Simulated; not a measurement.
## What Ca on a Ti site, symmetric start does to TiC

The reference is a 16-atom supercell of TiC in the rock salt structure (space group Fm-3m, No. 225; a = 4.3278 Å) at its relaxed geometry.

One thing is altered: one Ti atom is replaced by Ca, atoms relaxed at fixed cell.

Level of theory: r2SCAN (plane waves to 500 eV, PAW, spin-orbit coupling left out). Settings: 7×7×7 k-points, 0.05 eV Fermi–Dirac smearing.

| quantity | base | changed | shift |
|---|---|---|---|
| pressure | 0.0 GPa | 14.1 GPa | +14.17 GPa |
| energy gained by relaxation | – | 0.70 eV | – |
| mean distance from the defect site to its nearest host atoms | 2.16 Å | 2.26 Å | +0.10 Å |

Final structure:

```yaml
crystal:
  lattice:
    - [0.00000, 4.32781, 4.32781]
    - [4.32781, 0.00000, 4.32781]
    - [4.32781, 4.32781, 0.00000]
  atoms:
    - { symbol: C, position: [0.00000, 0.00000, 0.00000] }
    - { symbol: C, position: [0.98899, 0.98899, 0.51101] }
    - { symbol: C, position: [0.98899, 0.51101, 0.98899] }
    - { symbol: C, position: [0.98899, 0.51101, 0.51101] }
    - { symbol: C, position: [0.51101, 0.98899, 0.98899] }
    - { symbol: C, position: [0.51101, 0.98899, 0.51101] }
    - { symbol: C, position: [0.51101, 0.51101, 0.98899] }
    - { symbol: C, position: [0.50000, 0.50000, 0.50000] }
    - { symbol: Ca, position: [0.25000, 0.25000, 0.25000] }
    - { symbol: Ti, position: [0.25000, 0.25000, 0.75000] }
    - { symbol: Ti, position: [0.25000, 0.75000, 0.25000] }
    - { symbol: Ti, position: [0.25000, 0.75000, 0.75000] }
    - { symbol: Ti, position: [0.75000, 0.25000, 0.25000] }
    - { symbol: Ti, position: [0.75000, 0.25000, 0.75000] }
    - { symbol: Ti, position: [0.75000, 0.75000, 0.25000] }
    - { symbol: Ti, position: [0.75000, 0.75000, 0.75000] }
```

The cell is small, so the values are those of an ordered compound at a high defect concentration; dilute-limit values will differ. The defect started on the symmetric site and kept its symmetry, so it may sit on a saddle. All final runs are without spin polarisation. The defect cell is not spin-polarised.

The program is a quantum-chemistry and plane-wave code.
